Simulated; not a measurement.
Start from CuAu (space group P4/mmm, No. 123; a = 2.869 Å, c = 3.645 Å; relaxed with 0.1 eV smearing). Axes: x, y, z lie along a, b, c of the conventional cell.

The values are results of PBE (plane waves to 420 eV, PAW, no SOC), not measurements.

Before the change:

```
Property                          Value
-----------------------------  --------
Shortest interatomic distance  272.7 pm
Band gap                           zero
```

One thing is altered: tensor shear ε_xz = +1.71 % (engineering shear γ = 0.0342), atoms relaxed at fixed cell.

Task: Predict the new stress, energy relative to the base, shortest interatomic distance and band gap.

Result: The stress (xx, yy, zz, yz, xz, xy; compression positive) is (0.1, 0.2, 0.3, 0.0, -2.0, 0.0) GPa; the energy rises by 3.2 meV/atom; the shortest interatomic distance drops by 3.27 pm (272.7 pm → 269.5 pm); the band gap remains zero.

The cells carry an imposed strain or load. Whether these cells are dynamically stable was not tested. The final runs are not spin-polarised.

The program is a quantum-chemistry and plane-wave code.
